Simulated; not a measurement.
```
CELL_PARAMETERS angstrom
      2.55654     0.00000     0.00000
     -1.27827     2.21403     0.00000
      0.00000     0.00000    16.85847
ATOMIC_POSITIONS crystal
  B  0.00000 0.00000 0.99991
  N  0.00000 0.00000 0.09385
  B  0.66667 0.33333 0.12498
  N  0.66667 0.33333 0.21811
  B  0.33333 0.66667 0.24937
  N  0.33333 0.66667 0.34328
  B  0.66667 0.33333 0.37470
  N  0.66667 0.33333 0.46854
  B  0.33333 0.66667 0.49998
  N  0.33333 0.66667 0.59382
  B  0.66667 0.33333 0.62526
  N  0.66667 0.33333 0.71909
  B  0.33333 0.66667 0.75053
  N  0.33333 0.66667 0.84439
  B  0.66667 0.33333 0.87554
  N  0.66667 0.33333 0.96866
```

Method: PBE (plane waves to 420 eV, PAW). Spin–orbit coupling is left out; PBE gaps are too small against experiment. Its k-point mesh 9×9×2, Fermi–Dirac width 0.01 eV.

Q: Which polytype is this, and how does it compare with the cubic form?

A: BN 8H (hchhhhhc), stacking ACBCBCBC, hexagonality 75 %, space group P3m1 (a stacking that need not occur in nature); +12.2 meV/atom against 3C, layer spacing over a = 0.8243 (ideal 0.8165).
